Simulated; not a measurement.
**NaI, point defects**

Consider a 16-atom supercell of NaI in the rock salt structure (space group Fm-3m, No. 225; a = 6.529 Å) at its relaxed geometry.

One neutral defect a cell, atoms relaxed at fixed cell.

Method: plane-wave PAW DFT at the PBE level (unnamed code 420 eV), no spin-orbit coupling.

```json
[
 {"change": "perfect supercell", "largest displacement of a host atom from its site in the perfect cell": "–", "pressure": "0.0 GPa"},
 {"change": "H interstitial (started 2.55 Å from the nearest host atom), symmetric start", "largest displacement of a host atom from its site in the perfect cell": "0.11 Å", "pressure": "0.1 GPa"},
 {"change": "Na on a I site (antisite), symmetric start", "largest displacement of a host atom from its site in the perfect cell": "0.08 Å", "pressure": "0.4 GPa"},
 {"change": "Na vacancy", "largest displacement of a host atom from its site in the perfect cell": "?", "pressure": "?"},
 {"change": "Sr on a Na site, symmetric start", "largest displacement of a host atom from its site in the perfect cell": "0.03 Å", "pressure": "1.2 GPa"},
 {"change": "Li interstitial (started 2.31 Å from the nearest host atom)", "largest displacement of a host atom from its site in the perfect cell": "0.32 Å", "pressure": "1.2 GPa"}
]
```

**Question.** What belongs in the blanks?

**Answer.** 
- Na vacancy, largest displacement of a host atom from its site in the perfect cell: 0.04 Å
- Na vacancy, pressure: -0.2 GPa

NaI itself is non-magnetic; other spin states of the defect cells were not ruled out. In so small a cell the defect repeats every few ångströms: this is an ordered compound, not a dilute defect. A case with no gap was solved on a k-mesh chosen for an insulator, which is coarse for it. Defects with a symmetric start kept the site's symmetry and may sit on a saddle; the others started slightly shaken. Starting moments died away, wholly or in part, for Na on a I site (antisite), Sr on a Na site and Li interstitial (started 2.31 Å from the nearest host atom); another magnetic solution may exist.
